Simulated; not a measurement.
A self-consistent single point of VFe (P4mm, 2 atoms in the cell) with the unnamed code.

Level of theory: PBEsol, default PAW files made with PBE (plane waves; the unnamed code).

The change in words: lattice scaled by 0.98; basis.ecutwfc: 30.9 Ry → 16.9 Ry. Reference geometry:
```
VFe
1.0
    2.92481     0.00000     0.00000
    0.00000     2.92481     0.00000
    0.00000     0.00000     2.92481
V Fe
1 1
Direct
  0.50000   0.50000   0.51709
  0.00000   0.00000   0.00000
```
Moments meant for the start (each program seeds them in its own way; μB, in the order of the atoms V Fe): 2.0 4.0.

Reference input (self-consistent single point, DFT, PBEsol, plane waves, default PAW files made with PBE): basis.ecutwfc = 30.9 Ry; kpoints.mp_grid.grid = 9 9 9; hamiltonian.xc = pbesol; hamiltonian.pseudopotentials = {kind: paw} (the program's default PAW files); magnetization.spin_polarized = true; scf.occupations.method = gaussian; scf.occupations.width = 0.0073 Ry. This run's input differs from it in these lines:

Unnamed-code input:
```diff
@@ -2,5 +2,5 @@
   lattice:
-    - [2.924812, 0.000000, 0.000000]
-    - [0.000000, 2.924812, 0.000000]
-    - [0.000000, 0.000000, 2.924812]
+    - [2.866316, 0.000000, 0.000000]
+    - [0.000000, 2.866316, 0.000000]
+    - [0.000000, 0.000000, 2.866316]
   atoms:
@@ -9,3 +9,3 @@
 basis:
-  ecutwfc: 30.9 Ry
+  ecutwfc: 16.9 Ry
 kpoints:
```

Output, abridged:

```
SCF iter   1: F=—  HF=-7330.314049 eV  |F-HF|=—  |Δ(HF+E_count)|=         —  Δρ=3.43e-1 (↑3.43e-1 ↓1.64e-1)  dr2=6.82e0  dr2_m=1.31e1  M=1.012 μB ∫|m|=1.184 μB  β_m=0.30  ethr=3.10e-3  ⟨swp⟩=4.0  Hψ=11104  notcnv=0
Mixer restart at iter 1: flushing history
all-band conjugate gradients solve this SCF's bands
preconditioner: auto → none
   [... lines left out ...]
SCF iter  11: F=—  HF=-7325.444782 eV  |F-HF|=—  |Δ(HF+E_count)|=   8.18e-9  Δρ=6.96e-6 (↑3.00e-6 ↓6.96e-6)  dr2=7.83e-9  dr2_m=4.71e-9  M=0.775 μB ∫|m|=1.667 μB  β_m=0.85  ethr=2.78e-10  ⟨swp⟩=2.0  Hψ=3877  notcnv=0  defer=286
SCF iter  12: F=-7325.444782 eV  HF=-7325.444782 eV  |F-HF|=1.42e-8  |Δ(HF+E_count)|=  4.25e-10  Δρ=5.01e-6 (↑2.48e-6 ↓5.01e-6)  dr2=1.57e-8  dr2_m=4.46e-10  M=0.775 μB ∫|m|=1.667 μB  ethr=2.70e-11  ⟨swp⟩=4.8  Hψ=10700  notcnv=0
SCF 1 converged in 12 iterations: F = -7325.444782 eV  dr2 = 1.57e-8
WARN: the starting moments were not kept: 1 of 2 ended reversed and 1 kept their direction, counting a site from 0.1 μB …
Magnetization: 0.7752 μB (14.8876 up, 14.1124 down)
   [... lines left out ...]
Absolute magnetization: 1.6667 μB (∫|ρ↑−ρ↓|, with the PAW one-centre terms)
Free energy (F): -7325.444782 eV
Fermi energy:    18.665734 eV
   [... lines left out ...]
  atom   2  Fe    -0.00000000     0.00000000    -0.15268141
--- Stress (GPa, compression-positive) ---
        7.840679       0.000000      -0.000000
        0.000000       7.840679       0.000000
        0.000000       0.000000       7.885241
  P = ⅓ Tr σ = 7.8555 GPa (78.555 kbar)
  The stress holds the Pulay correction. Without it, at fixed plane waves, as pw.x and ABINIT print it: P = -312.5203 GPa
```

The run converged in 12 iterations. Against the reference run the free energy rises by 4.45 eV/atom, the pressure goes from -16.05 to 7.86 GPa, the force on V along z reverses, from -0.139 to 0.153 eV/Å, and the size of the net moment moves little (0.40 to 0.39 μB/atom).

The starting cell comes from a database of computed structures (which also holds hypothetical and non-ambient phases and stackings), without a prior relaxation at this level. Its lattice was rescaled by up to half a per cent. One atom was moved a little off its site on purpose. For this run, on top of that: lattice scaled by 0.98. The magnetic order is the one reached from the typed start; others were not searched systematically. The program warned that a starting moment was not kept. The unnamed code's pressure includes its estimate of the finite-basis (Pulay) stress. Without the estimate this run gives -312.52 GPa. The cutoff lies below the one recommended for these files: the rise in energy comes from the poor basis, not from the compression (the reference cell is under tension, so shrinking it a little should lower the energy), and the reversed force and the pressure can't be trusted either.
